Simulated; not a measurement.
A 64-atom cell of I on the Si site in silicon, charge +1, off equilibrium (a step of a relaxation). The numbers are results of PBE, PAW (plane waves to 420 eV), not measurements. 2×2×2 shifted k-points, no spin polarisation. The relaxation began from the geometry relaxed at the charge before, with small random moves.

```
64
Lattice="10.940 0.000 0.000 0.000 10.940 0.000 0.000 0.000 10.940" Properties=species:S:1:pos:R:3 pbc="T T T"
I      0.002    -0.008     0.003
Si    -0.033     2.783     2.778
Si     1.619     1.614     1.621
Si     1.376     4.118     4.117
Si     2.780    -0.021     2.777
Si     2.781     2.783    -0.036
Si     4.116     1.377     4.118
Si     4.114     4.117     1.377
Si     0.001     0.003     5.469
Si     0.035     2.777     8.164
Si     1.373     1.369     6.823
Si     1.369     4.111     9.572
Si     2.789     0.023     8.152
Si     2.737     2.741     5.468
Si     4.121     1.369     9.570
Si     4.101     4.102     6.838
Si     0.005     5.470     0.000
Si     0.029     8.159     2.778
Si     1.371     6.825     1.373
Si     1.371     9.569     4.119
Si     2.740     5.473     2.742
Si     2.782     8.165     0.030
Si     4.105     6.842     4.103
Si     4.117     9.573     1.368
Si     0.001     5.470     5.471
Si    -0.030     8.163     8.166
Si     1.377     6.824     6.823
Si     1.646     9.294     9.291
Si     2.738     5.472     8.201
Si     2.740     8.202     5.473
Si     4.119     6.821     9.566
Si     4.118     9.564     6.824
Si     5.476     0.001     0.002
Si     5.465     2.739     2.739
Si     6.824     1.373     1.371
Si     6.838     4.098     4.103
Si     8.160     0.036     2.789
Si     8.161     2.788     0.023
Si     9.566     1.369     4.119
Si     9.574     4.117     1.371
Si     5.470     0.000     5.468
Si     5.474     2.738     8.199
Si     6.824     1.380     6.824
Si     6.823     4.117     9.563
Si     8.155    -0.035     8.161
Si     8.204     2.740     5.478
Si     9.312     1.626     9.321
Si     9.566     4.120     6.826
Si     5.471     5.468     0.003
Si     5.475     8.204     2.736
Si     6.828     6.822     1.378
Si     6.825     9.563     4.117
Si     8.201     5.471     2.742
Si     8.164     8.159    -0.033
Si     9.566     6.821     4.119
Si     9.306     9.307     1.643
Si     5.471     5.471     5.469
Si     5.466     8.197     8.200
Si     6.839     6.839     6.839
Si     6.822     9.573     9.565
Si     8.201     5.472     8.199
Si     8.203     8.200     5.468
Si     9.569     6.826     9.575
Si     9.573     9.571     6.823
```

Which atoms (counted from 1) feel the largest forces, and how much energy is released by the end of this relaxation?


```json
[
 {"atom": "Si3", "Fx": "-0.03", "Fy": "0.18", "Fz": "-0.08", "size (eV/Å)": "0.20"},
 {"atom": "Si5", "Fx": "0.02", "Fy": "-0.16", "Fz": "0.07", "size (eV/Å)": "0.18"}
]
```
Relaxation lowers the energy by 0.011 eV.
